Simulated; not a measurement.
Functionals compared on the (100) surface of rock-salt TaC, Mg on all Ta sites of the second plane (bottom of the slab: a bare face, its two planes held), in the program (plane waves, PAW). The structure was relaxed with PBE; the other rows are single points on it. Cutoff 420 eV (500 eV for r2SCAN).

Set-up: 12 atoms, 10.8 Å thick at the start; mesh 12x12x1; 0.1 eV smearing; dipole correction on; 4 atoms held, the rest relaxed; symmetry of the start imposed; no spin, no spin-orbit, no U. In PBE it is, or lies within 0.01 eV a 1x1 cell of, the lowest of the 2 structures of its composition computed so far; larger cells were not tried. These notes are the PBE run's.

```
functional  work function of the top face (eV)          rough cost of the single point
----------  ----------------------------------  --------------------------------------
PBE                                       4.49                                       –
RPBE                                      4.33  about 50 core-seconds (a rough figure)
r2SCAN                                       …          around 80 core-seconds (rough)
```

Question: What belongs in the gaps?

Answer: 
- r2SCAN, work function of the top face (eV): 4.51

The program is a first-principles code.
